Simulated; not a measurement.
## A computed series for Fe: thickness series

Take Fe in the bcc (W type) structure (space group Im-3m, No. 229; a = 2.832 Å; ferromagnetic) as the base. Axes: x, y, z lie along the cube axes.

Free-standing slabs (1 atom(s) a layer) normal to [110] with 15 Å of vacuum; in-plane cell held at bulk.

Method: PBE, PAW, cutoff 420 eV, no SOC.

Notes on the quantities. excess energy per area of both faces: slab less bulk energy over the cell's area: twice a surface energy; uncertain by up to 0.2 J/m²; layer's space group: with vacuum.

| variant | excess energy per area of both faces | layer's space group | largest site moment |
|---|---|---|---|
| base | – | – | 2.22 μB |
| 1 layer | – | Cmmm (No. 65) | 2.81 μB |
| 2 layers | 4.94 J/m² | Cmme (No. 67) | 2.59 μB |
| 3 layers | 5.0 J/m² | Cmmm (No. 65) | 2.62 μB |
| 4 layers | 5.0 J/m² | Cmme (No. 67) | 2.56 μB |
| 5 layers | 5.1 J/m² | Cmmm (No. 65) | 2.55 μB |
| 6 layers | 5.0 J/m² | Cmme (No. 67) | 2.54 μB |
| 7 layers | 5.0 J/m² | Cmmm (No. 65) | 2.56 μB |

Other magnetic orders, which the real material may have, were not ruled out. Slab and bulk use different k-meshes, which limits the precision of the excess energy. Stability against distortions was not tested.
